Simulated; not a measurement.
Unnamed-code run on HfBrN (Pmmn, 6 atoms in the cell): self-consistent single point.

Level of theory: PBEsol, default PAW files made with PBE (plane waves; the unnamed code).

The change in words: the bulk crystal; kpoints.mp_grid.grid: 6 6 1 → 18 16 8. Reference geometry, a (001) slab of one layer with vacuum along c:
```
CELL_PARAMETERS angstrom
      3.57603     0.00000     0.00000
      0.00000     4.12455     0.00000
      0.00000     0.00000    19.88690
ATOMIC_POSITIONS crystal
  Hf 0.50000 0.00000 0.54324
  Hf 0.00000 0.50000 0.45676
  Br 0.50000 0.50000 0.35199
  Br 0.00000 0.00000 0.64801
  N  0.50000 0.50000 0.51533
  N  0.00000 0.00000 0.48468
```

Reference input (self-consistent single point, DFT, PBEsol, plane waves, default PAW files made with PBE): basis.ecutwfc = 420 eV; kpoints.mp_grid.grid = 6 6 1; hamiltonian.xc = pbesol; hamiltonian.pseudopotentials = {kind: paw} (the program's default PAW files); scf.occupations.method = fermi_dirac; scf.occupations.width = 0.01 eV. This run's input differs from it in these lines:

Unnamed-code input:
```diff
@@ -4,10 +4,10 @@
     - [0.00000000, 4.12455000, 0.00000000]
-    - [0.00000000, 0.00000000, 19.88690100]
+    - [0.00000000, 0.00000000, 8.94969600]
   atoms:
-    - { symbol: Hf, position: [0.50000000, 0.00000000, 0.54324200] }
-    - { symbol: Hf, position: [0.00000000, 0.50000000, 0.45675800] }
-    - { symbol: Br, position: [0.50000000, 0.50000000, 0.35199000] }
-    - { symbol: Br, position: [0.00000000, 0.00000000, 0.64801000] }
-    - { symbol: N, position: [0.50000000, 0.50000000, 0.51532500] }
-    - { symbol: N, position: [0.00000000, 0.00000000, 0.48467500] }
+    - { symbol: Hf, position: [0.50000000, 0.00000000, 0.09609000] }
+    - { symbol: Hf, position: [0.00000000, 0.50000000, 0.90391000] }
+    - { symbol: Br, position: [0.50000000, 0.50000000, 0.67111000] }
+    - { symbol: Br, position: [0.00000000, 0.00000000, 0.32889000] }
+    - { symbol: N, position: [0.50000000, 0.50000000, 0.03405000] }
+    - { symbol: N, position: [0.00000000, 0.00000000, 0.96595000] }
 basis:
@@ -16,3 +16,3 @@
   mp_grid:
-    grid: [6, 6, 1]
+    grid: [18, 16, 8]
 hamiltonian:
```

Log, with long lists cut:

```
SCF iter   1: F=—  HF=-37436.262825 eV  |F-HF|=—  |Δ(HF+E_count)|=         —  Δρ=8.60e-3  dr2=1.09e-1  ethr=1.77e-3  ⟨swp⟩=6.7  Hψ=80321  notcnv=0
all-band conjugate gradients solve this SCF's bands
preconditioner: auto → Resta (q_TF=auto, 2.488 Å⁻¹)
SCF iter   2: F=—  HF=-37436.239409 eV  |F-HF|=—  |Δ(HF+E_count)|=   2.34e-2  Δρ=2.05e-3  dr2=5.85e-3  ethr=1.43e-4  ⟨swp⟩=2.7  Hψ=40317  notcnv=0  defer=977
   [... lines left out ...]
SCF iter   5: F=—  HF=-37436.239231 eV  |F-HF|=—  |Δ(HF+E_count)|=   4.08e-5  Δρ=1.31e-4  dr2=2.34e-5  ethr=2.44e-7  ⟨swp⟩=2.0  Hψ=35703  notcnv=0  defer=981
SCF iter   6: F=—  HF=-37436.239253 eV  |F-HF|=—  |Δ(HF+E_count)|=   2.24e-5  Δρ=4.04e-5  dr2=3.14e-6  ethr=3.08e-8  ⟨swp⟩=2.2  Hψ=32967  notcnv=0  defer=981
SCF iter   7: F=—  HF=-37436.239256 eV  |F-HF|=—  |Δ(HF+E_count)|=   2.72e-6  Δρ=1.92e-5  dr2=5.02e-7  ethr=4.13e-9  ⟨swp⟩=2.0  Hψ=36820  notcnv=0  defer=981
SCF iter   8: F=-37436.239256 eV  HF=-37436.239256 eV  |F-HF|=2.83e-8  |Δ(HF+E_count)|=   1.47e-7  Δρ=2.70e-6  dr2=1.84e-8  ethr=1.32e-10  ⟨swp⟩=11.3  Hψ=95809  notcnv=0
SCF 1 converged in 8 iterations: F = -37436.239256 eV  dr2 = 1.84e-8
Free energy (F): -37436.239256 eV
Internal energy: -37436.239256 eV  (E = F + TS)
E sigma→0 (E₀):  -37436.239256 eV
Fermi energy:    8.920582 eV
--- Forces (eV/Å), atoms counted from 1 ---
  atom   1  Hf     0.00000000     0.00000000    -0.14374912
  atom   2  Hf    -0.00000000     0.00000000     0.14374912
  atom   3  Br     0.00000000     0.00000000     0.22203089
  atom   4  Br    -0.00000000     0.00000000    -0.22203089
  atom   5  N      0.00000000     0.00000000    -0.06970010
  atom   6  N     -0.00000000     0.00000000     0.06970010
--- Stress (GPa, compression-positive) ---
       -2.798846       0.000000       0.000000
        0.000000      -2.077106       0.000000
        0.000000       0.000000      -1.898076
  P = ⅓ Tr σ = -2.2580 GPa (-22.580 kbar)
  The stress holds the Pulay correction. Without it, at fixed plane waves, as pw.x and ABINIT print it: P = -2.4508 GPa
```

The run converged in 8 iterations. Against the reference run on the single layer the free energy falls by 3.2 meV/atom (PBEsol without a dispersion correction, which misses much of the binding between such layers), the largest force hardly changes (0.224 to 0.222 eV/Å) and the gap on the mesh hardly changes (2.020 to 2.014 eV).

The starting cell comes from a database of computed structures (which also holds hypothetical and non-ambient phases and stackings), without a prior relaxation at this level. Its lattice was rescaled by up to half a per cent. Spin-orbit coupling is off. The unnamed code's pressure includes its estimate of the finite-basis (Pulay) stress.

Cost on one core of a shared machine: roughly 70 s.
